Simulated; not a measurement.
**What biaxial strain +4.05 %, plane normal [001], relaxed out of plane does to ZnSnP2**

The reference is ZnSnP₂ in the chalcopyrite structure (space group I-42d, No. 122; a = 5.622 Å, c = 11.281 Å). Axes: x, y, z lie along a, b, c of the conventional cell.

Perturbation: biaxial strain +4.05 %, plane normal [001], relaxed out of plane (Cartesian); in-plane vectors clamped, the third vector and the atoms free.

Level of theory: PBEsol (plane waves to 420 eV, PAW, spin-orbit coupling left out). k-mesh 8×8×8 (Γ-centred); smearing 0.05 eV (Fermi–Dirac).

- Volume per atom = 23.13 Å³ (base 22.28 Å³)
- Space group = I-42d (No. 122) (base I-42d (No. 122))
- Shortest interatomic distance = 2.401 Å (base 2.360 Å)
- Energy relative to the base (free energy F) = +23 meV/atom
- Pressure (mean of the normal stresses, compression positive) = -2.56 GPa (base 0.00 GPa)
- Band gap = 0.40 eV (base 0.80 eV)
- Gap character = direct at Γ (base direct at Γ)
- Width of the top valence band = 1.72 eV (base 1.47 eV)
- Electron mass = 0.039 mₑ out of plane, 0.059 mₑ in plane (at Γ) (base 0.070 mₑ along c, 0.065 mₑ across (at Γ))
- Hole mass = 0.038 mₑ out of plane, 0.37 mₑ in plane (at Γ)
- Valence-band top at Γ (three highest levels, from the VBM) = 0.00, -0.36, -0.36 eV (base 0.00, 0.00, -0.01 eV)
- Out-of-plane strain = -4.14 %
- Ratio −ε⊥/ε∥ = 1.02

Masses are band curvatures over ±0.01 Å⁻¹ around the edge. Whether these cells are dynamically stable was not tested.

The program is a quantum-chemistry and plane-wave code.
